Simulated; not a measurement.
Where the default PAW files enter, the runs use the earlier of the program's two default sets.

Given:

```
TiO2
1.0
    5.14912     0.00000     0.00000
    0.00000     5.45912     0.00000
    0.00000     0.00000     9.19420
Ti O
8 16
Direct
  0.86209   0.40258   0.37103
  0.13791   0.59742   0.62897
  0.63791   0.90258   0.62897
  0.36209   0.09742   0.37103
  0.36209   0.59742   0.12897
  0.63791   0.40258   0.87103
  0.13791   0.09742   0.87103
  0.86209   0.90258   0.12897
  0.53529   0.38999   0.26971
  0.46471   0.61001   0.73029
  0.96471   0.88999   0.73029
  0.03529   0.11001   0.26971
  0.03529   0.61001   0.23029
  0.96471   0.38999   0.76971
  0.46471   0.11001   0.76971
  0.53529   0.88999   0.23029
  0.18337   0.85119   0.01048
  0.81663   0.14881   0.98952
  0.31663   0.35119   0.98952
  0.68337   0.64881   0.01048
  0.68337   0.14881   0.48952
  0.31663   0.85119   0.51048
  0.81663   0.64881   0.51048
  0.18337   0.35119   0.48952
```

Space group of this cell: Pbca. The cell is taken as given; by r2SCAN its mean pressure is -1.1 GPa.

Calculation: r2SCAN (plane waves, PAW).

The current runs along the normal of the first two printed vectors; no spin-orbit coupling. Scaled by the factor s: all lengths (ions clamped). Meshes 6×6×4 and 6×6 across the current in all rows.

```json
[
 {"s": "0.98", "mean pressure (GPa)": "15.3", "band gap (eV)": "?"},
 {"s": "1.00", "mean pressure (GPa)": "-1.1", "band gap (eV)": "2.67"},
 {"s": "1.02", "mean pressure (GPa)": "-13.6", "band gap (eV)": "2.49"}
]
```

### Question
Take the slope of the band gap against ln s from the two given rows, extrapolate to s = 0.98, and say what the run there gives.

### Answer
Slope = (2.49 − 2.67) / ln 1.02 = -9.09 eV. The line gives 2.67 + (-9.09) × ln 0.98 = 2.85 eV. The run gives 2.84 eV, which is on the line within the rounding of the printed gaps.
